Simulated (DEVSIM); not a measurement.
System: Pd/Ta2O5/p-InP capacitor, at 300 K.

```csv
layer (left to right),material,thickness (nm),Na (cm⁻³)
1,Ta2O5,28.0,-
2,InP,8100,6e15
```

Metal gate on the left, work function 5.2 eV. Fixed charge at the semiconductor interface 2.9e11 cm⁻² (in units of +e); no interface traps.

Constants are typed, rounded textbook-type inputs, not results; the design itself was drawn at random and stands for no fabricated device. Values at 300 K.

```csv
parameter,Ta2O5,InP
gap (eV),4.4,1.344
affinity (eV),3.3,4.38
permittivity,24,12.5
Nc (cm⁻³),-,5.7e17
Nv (cm⁻³),-,1.1e19
```

DEVSIM, 1D Poisson equation in equilibrium, Boltzmann statistics, complete ionisation; no quantum confinement or tunnelling. Metal contacts follow the ideal Schottky-Mott rule: no Fermi-level pinning, no interface dipoles.

Tabulate band edges, carrier densities and field at 0.3 V on the gate.

Energies count from the Fermi level of the right contact; mesh points crowd at the junctions.

| x (μm) | Ec (eV) | Ev (eV) | n (cm⁻³) | p (cm⁻³) | field (V/cm) |
|---|---|---|---|---|---|
| 0.000 | 1.600 | -2.800 | < 1e2 | < 1e2 | -4800 |
| 0.001757 | 1.599 | -2.801 | < 1e2 | < 1e2 | -4800 |
| 0.005947 | 1.597 | -2.803 | < 1e2 | < 1e2 | -4800 |
| 0.01536 | 1.593 | -2.807 | < 1e2 | < 1e2 | -4800 |
| 0.02486 | 1.588 | -2.812 | < 1e2 | < 1e2 | -4800 |
| 0.02742 | 1.587 | -2.813 | < 1e2 | < 1e2 | -4800 |
| 0.02877 | 0.509 | -0.835 | 1.6e9 | 100000 | 33000 |
| 0.03383 | 0.525 | -0.819 | 8.5e8 | 200000 | 32000 |
| 0.04490 | 0.561 | -0.783 | 2.2e8 | 760000 | 31000 |
| 0.07350 | 0.647 | -0.697 | 7800000 | 2.1e7 | 29000 |
| 0.1474 | 0.836 | -0.508 | 5200 | 3.2e10 | 22000 |
| 0.4492 | 1.143 | -0.202 | < 1e2 | 4.5e15 | 1300 |
| 1.118 | 1.150 | -0.194 | < 1e2 | 6.0e15 | ≈ 0 |
| 2.845 | 1.150 | -0.194 | < 1e2 | 6.0e15 | ≈ 0 |
| 6.451 | 1.150 | -0.194 | < 1e2 | 6.0e15 | ≈ 0 |
| 7.479 | 1.150 | -0.194 | < 1e2 | 6.0e15 | ≈ 0 |
| 7.878 | 1.150 | -0.194 | < 1e2 | 6.0e15 | ≈ 0 |
| 8.032 | 1.150 | -0.194 | < 1e2 | 6.0e15 | ≈ 0 |
| 8.102 | 1.150 | -0.194 | < 1e2 | 6.0e15 | ≈ 0 |
| 8.119 | 1.150 | -0.194 | < 1e2 | 6.0e15 | ≈ 0 |
| 8.125 | 1.150 | -0.194 | < 1e2 | 6.0e15 | ≈ 0 |
| 8.128 | 1.150 | -0.194 | < 1e2 | 6.0e15 | ≈ 0 |
